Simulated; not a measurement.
Consider NbN in the rock salt structure (space group Fm-3m, No. 225; a = 4.411 Å).

Method: DFT with r2SCAN, PAW potentials and a 500 eV plane-wave cutoff, spin-orbit coupling left out.

Base values:

The lattice parameter a is 4.411 Å and the band gap comes out as zero.

Perturbation: cell and atoms relaxed at a pressure of 45 GPa.

Q: What does the calculation give for the lattice parameter a after the change?

A: The lattice parameter a drops by 0.1586 Å to 4.253 Å.

Q: Estimate the effect on the band gap.

A: The band gap is still zero.

Load acts through the strain it causes; cell and atoms are relaxed under it. Stability against distortions was not tested. Competing high-pressure phases were not computed. All final runs are without spin polarisation.
